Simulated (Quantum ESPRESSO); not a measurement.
**Habitual settings against a tight run: the (100) slab of SrO (cut from a parent of space group no. 225; 8 atoms in the cell)**

Self-consistent single point.

```
CELL_PARAMETERS angstrom
      3.68143     0.00000     0.00000
     -3.68143     3.68143     0.00000
      0.00000     0.00000    21.75140
ATOMIC_POSITIONS crystal
  O  0.00000 0.00000 0.44061
  O  0.00000 0.50000 0.32182
  O  0.00000 0.00000 0.67818
  O  0.00000 0.50000 0.55939
  Sr 0.00000 0.00000 0.32182
  Sr 0.00000 0.50000 0.44061
  Sr 0.00000 0.00000 0.55939
  Sr 0.00000 0.50000 0.67818
```

Computed with PBE, GBRV 1.5 ultrasoft (PBE) pseudopotentials (plane waves; Quantum ESPRESSO 7.5).

Base settings: ecutwfc = 40 Ry; ecutrho = 200 Ry; occupations = smearing; smearing = marzari-vanderbilt; degauss = 0.0073499 Ry; potentials = {O: o_pbe_v1.2.uspp.F.UPF, Sr: sr_pbe_v1.uspp.F.UPF}; K_POINTS = automatic 7 7 1 0 0 0; conv_thr = 1e-08 Ry; mixing_beta = 0.3.

Tight run (finer mesh or higher cutoff; not a proven limit): ecutwfc: 40 Ry → 56 Ry; ecutrho: 200 Ry → 280 Ry; conv_thr: 1e-08 Ry → 7.3e-11 Ry; K_POINTS: automatic 7 7 1 0 0 0 → automatic 10 10 1 0 0 0. It gave top of the valence band (on the code's own zero) 1.82 eV; gap on the k-point mesh 2.52 eV; pressure averaged over the cell with its vacuum -1.41 GPa; largest force (vector length) 0.376 eV/Å.

Quick runs, as changes from the base:
- A: the base itself
- B: ecutwfc: 40 Ry → 32 Ry; ecutrho: 200 Ry → 160 Ry; smearing: marzari-vanderbilt → fermi-dirac; degauss: 0.0073499 Ry → 0.036749 Ry; pseudopotentials: {O: o_pbe_v1.2.uspp.F.UPF, Sr: sr_pbe_v1.uspp.F.UPF} → {O: o_lda_v1.2.uspp.F.UPF, Sr: sr_lda_v1.uspp.F.UPF}; K_POINTS: automatic 7 7 1 0 0 0 → automatic 2 2 1 0 0 0 [LDA (PZ)]
- C: pseudopotentials: {O: o_pbe_v1.2.uspp.F.UPF, Sr: sr_pbe_v1.uspp.F.UPF} → {O: o_lda_v1.2.uspp.F.UPF, Sr: sr_lda_v1.uspp.F.UPF}; K_POINTS: automatic 7 7 1 0 0 0 → automatic 4 4 1 0 0 0 [LDA (PZ)]
- D: ecutwfc: 40 Ry → 28 Ry; ecutrho: 200 Ry → 140 Ry; smearing: marzari-vanderbilt → methfessel-paxton; degauss: 0.0073499 Ry → 0.019992 Ry; K_POINTS: automatic 7 7 1 0 0 0 → automatic 4 4 1 0 0 0
- E: ecutwfc: 40 Ry → 20 Ry; ecutrho: 200 Ry → 100 Ry; smearing: marzari-vanderbilt → fermi-dirac; degauss: 0.0073499 Ry → 0.0147 Ry; pseudopotentials: {O: o_pbe_v1.2.uspp.F.UPF, Sr: sr_pbe_v1.uspp.F.UPF} → {O: o_lda_v1.2.uspp.F.UPF, Sr: sr_lda_v1.uspp.F.UPF}; K_POINTS: automatic 7 7 1 0 0 0 → automatic 8 8 1 0 0 0 [LDA (PZ)]
- F: ecutwfc: 40 Ry → 24 Ry; ecutrho: 200 Ry → 120 Ry; smearing: marzari-vanderbilt → methfessel-paxton; degauss: 0.0073499 Ry → 0.019992 Ry; K_POINTS: automatic 7 7 1 0 0 0 → automatic 3 3 1 0 0 0

Energies are extrapolated to zero smearing width, which holds to low order in the width alone (under cold and Methfessel-Paxton smearing the free energy itself is taken).

Dashes: energy of B, C, E, another energy zero; gap of B, no gap found; time of B, D, E, F, under 30 s.

Gaps are read on each run's own mesh, which may miss the band edges.

† marks runs with another functional, U, potentials or spin treatment: their distance from the tight run is not a convergence error alone.

The count of work is k-points × plane waves × bands × iterations; it is no time. Core times come from one kind of shared machine and are given to one figure; runs under 30 s give none.

The starting cell comes from a database of computed structures (which also holds hypothetical and non-ambient phases and stackings), without a prior relaxation at this level. The slab is cut from that crystal, and its faces are unrelaxed. Its lattice was rescaled in the plane by a random factor within 2.5 % of one. Spin polarisation is off, though cut faces can carry moments; a gap of a slab can lie between surface states.

| run | energy less tight (meV/atom) | largest miss in a force vector (eV/Å) | gap on the mesh less tight (eV) | count of work / tight | core time / tight (rough) |
|---|---|---|---|---|---|
| A | 4.1 | 0.001 | -0.011 | 0.25 | 0.3 |
| B† | – | 0.389 | – | 0.054 | – |
| C† | – | 0.330 | 0.108 | 0.15 | 0.2 |
| D | 135.0 | 0.011 | -0.093 | 0.082 | – |
| E† | – | 0.354 | -0.043 | 0.13 | – |
| F | 484.6 | 0.015 | -0.209 | 0.035 | – |

Among the runs at the tight run's level, the energy misses run from 4.1 to 484.6 meV/atom.
